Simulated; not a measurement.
```yaml
crystal:
  lattice:
    - [5.72654, 0.00000, 0.00000]
    - [0.00000, 5.72654, 0.00000]
    - [0.00000, 0.00000, 5.72654]
  atoms:
    - { symbol: K, position: [0.00000, 0.00000, 0.00000] }
    - { symbol: V, position: [0.50000, 0.50000, 0.50000] }
    - { symbol: I, position: [0.00000, 0.50000, 0.50000] }
    - { symbol: I, position: [0.50000, 0.00000, 0.50000] }
    - { symbol: I, position: [0.50000, 0.50000, 0.00000] }
```

Spin-polarised, with starting moments of sign K0 V+ I0 I0 I0.

Computed with r2SCAN, PAW, 500 eV (no SOC), earlier PAW set. Γ-centred 6×6×6 mesh, Fermi–Dirac width 0.05 eV.

### Question
Predict the band gap.

### Answer
1.43 eV.

### Question
Predict the space group.

### Answer
Pm-3m (No. 221).

### Question
Estimate the gap character.

### Answer
Indirect, R → Γ.

The magnetic state is the one reached from the starting moments; the real material's order can differ, and small cells can't hold many antiferromagnetic ones. With I present, leaving out spin-orbit coupling can change the band edges. Stability against distortions was not tested. The cell was made from KVF3 by this change: F → I; the result is a hypothetical phase, not in the database extracts checked. Many cubic perovskites are stable only at high temperature; tilts and polar distortions were not tested.
